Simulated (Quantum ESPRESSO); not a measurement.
## Equation of state of MoSi2-type MoSi2 (space group 139): energy against volume (Quantum ESPRESSO, PBEsol)

```yaml
crystal:
  lattice:
    - [-1.55840, 1.55840, 3.81104]
    - [1.55840, -1.55840, 3.81104]
    - [1.55840, 1.55840, -3.81104]
  atoms:
    - { symbol: Si, position: [0.66500, 0.66500, 0.00000] }
    - { symbol: Si, position: [0.33500, 0.33500, 0.00000] }
    - { symbol: Mo, position: [0.00000, 0.00000, 0.00000] }
```

Method: PBEsol, GBRV 1.5 ultrasoft (PBESOL) pseudopotentials (plane waves; Quantum ESPRESSO). Settings: ecutwfc = 52 Ry; ecutrho = 416 Ry; occupations = smearing; smearing = fd; degauss = 0.0036749 Ry; potentials = {Si: si_pbesol_v1.uspp.F.UPF, Mo: mo_pbesol_v1.uspp.F.UPF}; K_POINTS = automatic 26 26 26 0 0 0; conv_thr = 1e-10 Ry. The cell above is the first row's. The rows scale it uniformly. In all rows fractional positions and the k mesh are held. E is the free energy at the stated smearing, counted from the lowest row.

| V (Å^3/atom) | E (meV/atom) |
|---|---|
| 12.3407 | 49.48 |
| 12.6090 | 23.51 |
| 12.8772 | 7.35 |
| 13.1455 | 0.00 |
| 13.4138 | 0.54 |
| 13.6821 | 8.17 |
| 13.9504 | 22.14 |
| 14.2186 | ? |

The 7 complete rows are fitted with the third-order Birch-Murnaghan form, a cubic in V^(-2/3), E against V. With u = V^(-2/3) - 0.180, the rows have u = 0.007258, 0.004592, 0.002020, -0.000465, -0.002867, -0.005191, -0.007439. Least squares gives E = 0.763 + 1942.54·u + 652382·u² + 662734·u³. Residuals (row less fit): -0.002, 0.006, -0.004, -0.001, 0.000, 0.004, -0.002; standard error 0.005 (degrees of freedom: 3). Its minimum lies at u = -0.001492, so V0 = (0.178508)^(-3/2) = 13.26. There d²E/du² = 1299000 and d³E/du³ = 3976000, so B0 = (4/9) × 13.26^(-7/3) × 1299000 × 0.160218 = 222 GPa (the last factor turns the table's units into GPa), and B0' = 4 + (2/3) × 0.178508 × (3976000)/1299000 = 4.4. The program's pressures in the fitted runs (not shown) pass through zero at V = 13.25, 0.04 % from this V0.

Q: Predict the withheld E at V = 14.2186 from the fit, and compare with the calculation.

A: u = -0.009616, so E = 0.763 + 1942.54 × (-0.009616) + 652382 × (-0.009616)² + 662734 × (-0.009616)³ = 41.818 meV/atom. The calculation gives 41.79 meV/atom, 0.028 meV/atom below the prediction (0.1 % of the range of E in the table). The row lies outside the fitted rows, so this is an extrapolation. From the scatter of the fitted rows alone, a prediction at this place has a standard error of 0.015 meV/atom, so the miss is 1.9 times that.

Carrying the step between the two nearest rows on in a straight line would have given 36.10, off by 5.69; series whose last step already gives the withheld value aren't shown. The scan was laid around a cell of about the measured size, scaled by a guess for this functional; axis ratios and inner coordinates come from that cell. The runs keep the symmetry of the cell, so they don't test it for distortions. Spin polarisation is off. The shape of the cell and the inner coordinates aren't relaxed, so V0 and B0 belong to this uniform scaling; a relaxed crystal lies no higher in energy and is usually softer (forces reach 0.17 eV/Å in these rows). 1 of the planned runs didn't end soundly and are left out. Cutoffs and mesh are single choices, not tested for convergence of this quantity. Series with a scatter that would blur these digits, or in which a gap closes, are not shown. Nor are scans whose minimum lies at an end fitted in this form.
